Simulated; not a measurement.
Input and output of a self-consistent single point for ReCl6 (R3, 7 atoms in the cell) (unnamed code).

Computed with LDA (PW92), default PAW files made with PBE (plane waves; the unnamed code).

```
ReCl6
1.0
    3.06348     1.76870     5.57981
   -3.06348     1.76870     5.57981
    0.00000    -3.53740     5.57981
Re Cl
1 6
Direct
  0.00299   0.00299   0.00299
  0.61790   0.23109   0.91394
  0.38210   0.76891   0.08606
  0.91394   0.61790   0.23109
  0.08606   0.38210   0.76891
  0.23109   0.91394   0.61790
  0.76891   0.08606   0.38210
```
Moments meant for the start (each program seeds them in its own way; μB, in the order of the atoms Re Cl Cl Cl Cl Cl Cl): 1.0 0.0 0.0 0.0 0.0 0.0 0.0.

Reference input (self-consistent single point, DFT, LDA (PW92), plane waves, default PAW files made with PBE): basis.ecutwfc = 420 eV; kpoints.mp_grid.grid = 4 4 4; hamiltonian.xc = lda; hamiltonian.pseudopotentials = {kind: paw} (the program's default PAW files); magnetization.spin_polarized = true; scf.occupations.method = fermi_dirac; scf.occupations.width = 0.1 eV. This run's input differs from it in these lines:

Unnamed-code input:
```diff
@@ -17,3 +17,3 @@
 kpoints:
-  mp_grid: { grid: [4, 4, 4] }
+  mp_grid: { grid: [7, 7, 7] }
 hamiltonian:
@@ -24,3 +24,3 @@
 scf:
-  occupations: { method: fermi_dirac, width: 0.1 }
+  occupations: { method: fermi_dirac, width: 0.01 }
 output:
```

Output (repeated stretches shortened):

```
SCF iter   1: F=—  HF=-16876.825962 eV  |F-HF|=—  |Δ(HF+E_count)|=         —  Δρ=2.21e-2 (↑1.49e-2 ↓2.21e-2)  dr2=6.36e0  dr2_m=6.19e-2  M=0.598 μB ∫|m|=0.615 μB  β_m=0.30  ethr=3.10e-3  ⟨swp⟩=7.7  Hψ=19412  notcnv=0
Mixer restart at iter 1: flushing history
all-band conjugate gradients solve this SCF's bands
preconditioner: auto → Kerker (q_TF=auto, 2.250 Å⁻¹)
spin=Collinear: Kerker preconditioning applied to the charge; magnetization (m = ρ↑ − ρ↓) channel mixes plain (no charge-response kernel on spin).
   [... lines left out ...]
SCF iter  11: F=—  HF=-16875.566887 eV  |F-HF|=—  |Δ(HF+E_count)|=   8.02e-9  Δρ=1.45e-6 (↑1.45e-6 ↓1.29e-6)  dr2=3.50e-8  dr2_m=1.48e-10  M=0.996 μB ∫|m|=1.052 μB  β_m=1.00  ethr=1.72e-9  ⟨swp⟩=2.5  Hψ=6960  notcnv=0  defer=268
SCF iter  12: F=-16875.566887 eV  HF=-16875.566887 eV  |F-HF|=7.25e-9  |Δ(HF+E_count)|=   4.18e-9  Δρ=7.72e-7 (↑7.45e-7 ↓7.72e-7)  dr2=1.15e-8  dr2_m=3.44e-11  M=0.996 μB ∫|m|=1.052 μB  ethr=6.14e-11  ⟨swp⟩=10.6  Hψ=16466  notcnv=0
SCF 1 converged in 12 iterations: F = -16875.566887 eV  dr2 = 1.15e-8
Magnetization: 0.9963 μB (28.9981 up, 28.0019 down)
Absolute magnetization: 1.0513 μB (∫|ρ↑−ρ↓|, with the PAW one-centre terms)
Spin contamination: 0.0067 ħ² per cell (⟨S²⟩ above its minimum at these occupations)
Per-site moments (μB) at R_I (Å): [(0.5272577269551377, 0.9361273899740798), (0.018950276761928522, 0.9598707596151395), (0.030162843692298304, 0.9361273899740798), (0.018950276761928623, 0.9598707596151396), (0.030162843692298387, [...]
Free energy (F): -16875.566887 eV
Internal energy: -16875.565655 eV  (E = F + TS)
E sigma→0 (E₀):  -16875.566271 eV
Entropy (-TS):   -0.001231 eV (-0.176 meV/atom)
Fermi energy:    3.045347 eV
--- Forces (eV/Å), atoms counted from 1 ---
  atom   1  Re    -0.00000000    -0.00000003    -0.96211106
   [... lines left out ...]
  atom   7  Cl     0.14907455     0.24304011    -0.14503144
--- Stress (GPa, compression-positive) ---
       -3.996048       0.000000      -0.000000
       -0.000000      -3.996048      -0.000000
        0.000000      -0.000000      -4.289687
  P = ⅓ Tr σ = -4.0939 GPa (-40.939 kbar)
  The stress holds the Pulay correction. Without it, at fixed plane waves, as pw.x and ABINIT print it: P = -4.1063 GPa
```

The run converged in 12 iterations. Against the reference run the free energy goes up by 13.2 meV/atom, the pressure hardly changes (-4.13 to -4.09 GPa), the largest force hardly changes (0.956 to 0.962 eV/Å) and the size of the net moment goes from 0.00 to 0.14 μB/atom. The reference run lost its starting moment and ended non-magnetic, so the two runs are in different magnetic states. The free energy rises because the smearing's entropy term (-TS) shrinks from -0.184 to -0.001 eV per cell, which a lower internal energy offsets in part; the energy extrapolated to zero smearing hardly changes.

The starting cell comes from a database of computed structures (which also holds hypothetical and non-ambient phases and stackings), without a prior relaxation at this level. Its lattice was rescaled by up to half a per cent. One atom was moved a little off its site on purpose. With one magnetic atom in the cell only a parallel order is possible. With a pressure of about -4 GPa the cell is away from its equilibrium volume at this level. The unnamed code's pressure includes its estimate of the finite-basis (Pulay) stress.

Cost on one core of a shared machine: roughly 90 s.
